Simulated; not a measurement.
# Molecules adsorbed on Si(111):Cl

Substrate model: Si(111) 1x1 surface, 6 top atoms, 3 bilayers, bottom bilayer H-capped and fixed, every top atom capped by Cl; cell 11.5 x 6.6 Å; about 7 Å thick over the host's atoms, 18 atoms held. All values below come from PBE-D3(BJ) (plane waves to 420 eV, PAW). Energies are static, against the free molecule and the relaxed surface, one molecule a surface cell, each from one prepared geometry; negative means bound. Cells are small and meshes coarse, so shifts of a tenth of an eV are possible. Spin was allowed only where an open shell was expected (on metallic slabs mostly not); no spin-orbit coupling or Hubbard U.

| molecule | D3 part (eV) | adsorption energy (eV) |
|---|---|---|
| TMA | -0.39 | -0.38 |
| Si2H6 | -0.29 | -0.29 |
| TMG | -0.43 | -0.42 |
| NH3 | -0.10 | -0.14 |
| Cl2 | -0.17 | -0.17 |
| HCl | -0.12 | ? |

Task: Fit the adsorption energy against its dispersion part for the complete rows, predict the missing entry, and say how much of the binding the dispersion term explains on this surface.

Result: Means: D3 part -0.276, adsorption energy -0.280 eV; sum of products of deviations 0.0694, sum of squared deviations of the D3 part 0.0791; slope 0.88, intercept -0.04 eV, scatter 0.01 eV (root mean square). Prediction: 0.88 x (-0.12) + (-0.04) = -0.15 eV; computed: -0.16 eV, a miss of 0.01 eV. The line accounts for 99 % of the variance of the fitted rows.

Here TMA is trimethylaluminium monomer, Al(CH3)3; TMG is trimethylgallium.
